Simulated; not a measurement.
## A computed series for KNbO3: pressure series

Base system: KNbO3 in the cubic perovskite structure (space group Pm-3m, No. 221; a = 4.026 Å).

Cell and atoms are relaxed at each pressure.

Method: PBE, PAW, 420 eV (without spin-orbit coupling).

Notes on the quantities. enthalpy: H = E + PV relative to the base's energy.

| case | enthalpy | volume per atom | band gap |
|---|---|---|---|
| base | – | 13.06 Å³ | 1.53 eV |
| pressure −2 GPa | -0.16 eV/atom | 13.21 Å³ | 1.51 eV |
| pressure −1 GPa | -0.08 eV/atom | 13.13 Å³ | 1.52 eV |
| pressure 0.9 GPa | +0.07 eV/atom | 12.99 Å³ | 1.54 eV |
| pressure 2.1 GPa | +0.17 eV/atom | 12.90 Å³ | 1.55 eV |
| pressure 4.5 GPa | +0.36 eV/atom | ? | ? |
| pressure 9 GPa | +0.72 eV/atom | 12.47 Å³ | 1.62 eV |
| pressure 15 GPa | +1.18 eV/atom | 12.14 Å³ | 1.68 eV |
| pressure 22.5 GPa | +1.74 eV/atom | 11.79 Å³ | 1.73 eV |
| pressure 30 GPa | +2.28 eV/atom | 11.48 Å³ | 1.78 eV |

Q: What belongs in the blanks?

A: 
- pressure 4.5 GPa, volume per atom: 12.74 Å³
- pressure 4.5 GPa, band gap: 1.58 eV

Load acts through the strain it causes; cell and atoms are relaxed under it. Whether these cells are dynamically stable was not tested. Competing high-pressure phases were not computed. Many cubic perovskites are stable only at high temperature; tilts and polar distortions were not tested. This is not the structure that KNbO3 has at room temperature and ambient pressure.
